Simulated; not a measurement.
Start of a relaxation of TaS2 on TaS2 (TaS2 trigonal-prismatic (1H); facing atoms over hollows or bridges):

```
CELL_PARAMETERS angstrom
      3.31285     0.00000     0.00000
     -1.65642     2.86901     0.00000
      0.00000     0.00000    27.38000
ATOMIC_POSITIONS crystal
  S  0.66667 0.33333 0.32871
  Ta 0.33333 0.66667 0.38605
  S  0.66667 0.33333 0.44339
  S  0.00000 0.00000 0.55661
  Ta 0.33333 0.66667 0.61395
  S  0.00000 0.00000 0.67129
```

The numbers are results of PBE+D3(BJ) (plane waves to 420 eV, PAW), not measurements. Scalar-relativistic, without spin–orbit coupling; the runs are not spin-polarised. Its k-point mesh 15×15×1, Fermi–Dirac width 0.05 eV. A dipole correction is on.

Held fixed: the whole cell; free forces relaxed under 0.012 eV/Å.

Q: What does it relax into, and how much energy is released?

A: The energy falls by 0.027 eV, and the end has space group P-3m1, which the start had and the run cannot lower; the largest move of an atom within the cell is 0.185 Å (Ta5).

```
CELL_PARAMETERS angstrom
      3.31285     0.00000     0.00000
     -1.65642     2.86901     0.00000
      0.00000     0.00000    27.38000
ATOMIC_POSITIONS crystal
  S  0.66667 0.33333 0.33538
  Ta 0.33333 0.66667 0.39280
  S  0.66667 0.33333 0.44967
  S  0.00000 0.00000 0.55033
  Ta 0.33333 0.66667 0.60720
  S  0.00000 0.00000 0.66462
```
